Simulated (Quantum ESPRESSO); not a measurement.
Checking a run of Quantum ESPRESSO on the (111) slab of SnSeS (cut from a parent of space group no. 156; 15 atoms in the cell). The aim is a self-consistent single point with DFT, PBE, plane waves, GBRV 1.5 ultrasoft (PBE) pseudopotentials.

Cell that was meant: a = 6.3898 Å, b = 7.2522 Å, c = 24.6060 Å, α = 90.00°, β = 90.00°, γ = 63.86°.

Part of the input:

```fortran
    degauss = 0.0036749
/
&electrons
    conv_thr = 1.0d-2
    mixing_beta = 0.5
    mixing_mode = 'local-TF'
/
```

Output, abridged:

```
     G-vector sticks info
     --------------------
     sticks:   dense  smooth     PW     G-vecs:    dense   smooth      PW
   [... lines left out ...]
        k(    4) = (   0.3333333  -0.6543017   0.0000000), wk =   0.3333333
        k(    5) = (  -0.3333333  -0.1635755   0.0000000), wk =   0.3333333
        k(    6) = (  -0.3333333  -0.6543018   0.0000000), wk =   0.3333333

     Dense  grid:   329893 G-vectors     FFT dimensions: (  60,  64, 216)

     Smooth grid:   236247 G-vectors     FFT dimensions: (  50,  60, 192)

     Initial potential from superposition of free atoms

     starting charge     124.9992, renormalised to     130.0000

     negative rho (up, down):  8.649E-04 0.000E+00
     Self-consistent Calculation

     iteration #  1     ecut=    40.00 Ry     beta= 0.50

     negative rho (up, down):  2.526E-02 0.000E+00

     total energy              =   -1135.10321317 Ry
     estimated scf accuracy    <       9.16526419 Ry

     iteration #  2     ecut=    40.00 Ry     beta= 0.50

     negative rho (up, down):  6.162E-02 0.000E+00

     total energy              =   -1134.81138971 Ry
     estimated scf accuracy    <       5.06558281 Ry

     iteration #  3     ecut=    40.00 Ry     beta= 0.50

     negative rho (up, down):  9.873E-02 0.000E+00

     total energy              =   -1134.73241523 Ry
     estimated scf accuracy    <       1.15969894 Ry

   [... 4 blocks of this kind left out ...]

     iteration #  8     ecut=    40.00 Ry     beta= 0.50

     negative rho (up, down):  8.362E-02 0.000E+00

     total energy              =   -1134.73551506 Ry
     estimated scf accuracy    <       0.01192441 Ry

     iteration #  9     ecut=    40.00 Ry     beta= 0.50
     c_bands:  1 eigenvalues not converged

     negative rho (up, down):  7.950E-04 0.000E+00
     End of self-consistent calculation

     the Fermi energy is    -1.0324 ev

!    total energy              =   -1134.72768497 Ry
     estimated scf accuracy    <       0.00753343 Ry
     smearing contrib. (-TS)   =      -0.00030212 Ry
     internal energy E=F+TS    =   -1134.72738285 Ry

     convergence has been achieved in   9 iterations

     negative rho (up, down):  7.950E-04 0.000E+00

     Forces acting on atoms (cartesian axes, Ry/au):

     atom    1 type  1   force =     0.00881509    0.05089543    0.02302271
     atom    2 type  1   force =    -0.00888211    0.01385582   -0.01790335
     atom    3 type  1   force =     0.01932048    0.01148118   -0.03153674
     atom    4 type  1   force =    -0.04382213   -0.04387521   -0.09352600
   [... lines left out ...]
     Total force =     0.177641     Total SCF correction =     0.240053
   [... lines left out ...]

     negative rho (up, down):  7.950E-04 0.000E+00
          total   stress  (Ry/bohr**3)                   (kbar)     P=      -73.03
  -0.00046392  -0.00000765   0.00001438          -68.25       -1.13        2.12
  -0.00000765  -0.00051992   0.00002679           -1.13      -76.48        3.94
   0.00001438   0.00002679  -0.00050545            2.12        3.94      -74.35

   JOB DONE.
```

Task: Can these results be used? Check the input.

Result: The run is not sound. The fault is a convergence threshold that is too loose. A loop that stops early leaves an energy error of second order in the density error, but errors of first order in forces and stress. To fix it, tighten the threshold. The run converged in 9 iterations without an error; against the sound input the free energy goes up by 3.8 meV/atom and the largest force goes from 1.870 to 2.885 eV/Å. The full log also holds: “SCF correction compared to forces is large: reduce conv_thr to get better values”.

An input that runs soundly differs in these lines (not the only fix; some lines may just follow from the change or write a value another way):
```diff
-    conv_thr = 1.0d-2
+    conv_thr = 1.0e-11
```

With that input, the run converged in 28 iterations: free energy E − TS -15438.8143 eV; Fermi level (on the code's own zero) -1.30 eV; pressure averaged over the cell with its vacuum 0.77 GPa; largest force (vector length) 1.870 eV/Å (DFT, PBE, plane waves, GBRV 1.5 ultrasoft (PBE) pseudopotentials).

On the sound input: the starting cell comes from a database of computed structures (which also holds hypothetical and non-ambient phases and stackings), without a prior relaxation at this level. The slab is cut from that crystal, and its faces are unrelaxed. Its lattice was rescaled in the plane by a random factor within 2.5 % of one. Spin polarisation is off, though cut faces can carry moments; the slab shows no gap. The two faces of this cut differ, and no dipole correction was used. Forces in this geometry exceed 1 eV/Å. Without a gap this mesh is coarse (it stands for a supercell whose shortest in-plane vector is 15 Å).
